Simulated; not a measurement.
The parent structure is PbTe in the rock salt structure (space group Fm-3m, No. 225; a = 6.569 Å).

Method: Kohn–Sham DFT with the PBE functional, run with PAW and 420 eV plane waves, no spin-orbit coupling.

Before the change:

| Item | Value |
|---|---|
| Valley order | L along ⟨111⟩ 0.83 eV; a point along ⟨110⟩, about 0.5 Å⁻¹ from Γ 1.36 eV; a point along ⟨100⟩, about 0.3 Å⁻¹ from Γ 1.81 eV |
| Hole mass | 0.49 mₑ along k, 0.092 mₑ across (at L) |

Perturbation: every lattice vector is shortened by 2.50 %, atoms relaxed at fixed cell.

Q: How does this affect the valley order and hole mass?

A: The valley order (the lowest conduction-band minima on the path, energy above the VBM, named in the base's zone) goes from L along ⟨111⟩ 0.83 eV; a point along ⟨110⟩, about 0.5 Å⁻¹ from Γ 1.36 eV; a point along ⟨100⟩, about 0.3 Å⁻¹ from Γ 1.81 eV to L along ⟨111⟩ 0.67 eV; a point along ⟨110⟩, about 0.5 Å⁻¹ from Γ 1.27 eV; a point along ⟨100⟩, about 0.4 Å⁻¹ from Γ 1.77 eV; the hole mass becomes 0.38 mₑ along k, 0.069 mₑ across (at L) (base: 0.49 mₑ along k, 0.092 mₑ across (at L)).

With Pb and Te present, leaving out spin-orbit coupling can change the band edges. The levels and masses belong to the bands next to the band gap. The cells carry an imposed strain or load. Effective masses come from finite differences of ±0.01 Å⁻¹. Along k means along the line from Γ to the band edge. Stability against distortions was not tested.
